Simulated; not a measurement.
ZnS under load (space group R3m), the program with PBE with spin-orbit coupling, rigid bands. Condition of this run: biaxial stress in (111) of 1 GPa (compression positive) (the target of the relaxation). Band gap 2.22 eV, N_c = 2.00e18 cm⁻³ and N_v = 3.21e19 cm⁻³ at 300 K, conductivity masses of 0.191 mₑ (electrons) and 0.813 mₑ (holes). Take k_BT = 0.02585 eV.

### Question
A film of it is 8 nm thick. Estimate the confinement energies in an infinite well.

### Answer
ħ²π²/(2m t²) = 0.376 eV·nm²/(m/mₑ × t²) gives 30.8 meV for electrons and 7.23 meV for holes, so the gap would widen to about 2.26 eV. Finite barriers and nonparabolic bands lower this, and with several valleys or bands the heaviest mass along the normal sets the lowest level, not this average.

### Question
Find the intrinsic carrier density and the intrinsic Fermi level.

### Answer
n_i = √(N_c N_v) exp(−E_g/2k_BT) = 8.01e18 × exp(−42.94) = 1.8e0 cm⁻³. The level lies (k_BT/2) ln(N_v/N_c) = 36 meV from mid-gap (positive towards the conduction band). Each 0.1 eV added to the gap lowers n_i by a factor of 6.9.

### Question
What thermal injection velocity √(2k_BT/πm) limits a ballistic channel?

### Answer
1.23e7 cm/s for electrons and 5.97e6 cm/s for holes, a ratio of √(m_h/m_e) = 2.06, for dilute carriers.

Rigid bands with the computed gap; masses take one relaxation time for all states. Geometry: cell and atoms relaxed with PBEsol.
